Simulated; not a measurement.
TlBr under load (space group Cmmm), the program with r2SCAN+D4 with spin-orbit coupling, rigid bands. Condition of this run: uniaxial stress along [110] of 1 GPa (compression positive) (the target of the relaxation). Band gap 1.55 eV, N_c = 4.52e18 cm⁻³ and N_v = 1.08e19 cm⁻³ at 300 K, conductivity masses along y (a = (3.96, -0.11, 0.00) Å; b = (-0.11, 3.96, 0.00) Å; c = (0.00, 0.00, 4.04) Å) of 0.322 mₑ (electrons) and 0.480 mₑ (holes). Take k_BT = 0.02585 eV.

What built-in voltage has an abrupt junction with N_A = 1e17 and N_D = 1e17 cm⁻³, all dopants ionised?

V_bi = E_g/e − (k_BT/e) ln(N_c N_v/(N_A N_D)) = 1.55 − 0.02585 × 8.49 = 1.33 V, for the computed gap.

What thermal injection velocity √(2k_BT/πm) limits a ballistic channel along the direction named?

9.48e6 cm/s for electrons and 7.77e6 cm/s for holes, a ratio of √(m_h/m_e) = 1.22, for dilute carriers.

Find the intrinsic carrier density and the intrinsic Fermi level.

n_i = √(N_c N_v) exp(−E_g/2k_BT) = 6.99e18 × exp(−29.98) = 6.7e5 cm⁻³. The level lies (k_BT/2) ln(N_v/N_c) = 11 meV from mid-gap (positive towards the conduction band). Each 0.1 eV added to the gap lowers n_i by a factor of 6.9.

Rigid bands with the computed gap; masses take one relaxation time for all states. Geometry: cell and atoms relaxed with r2SCAN+D4.
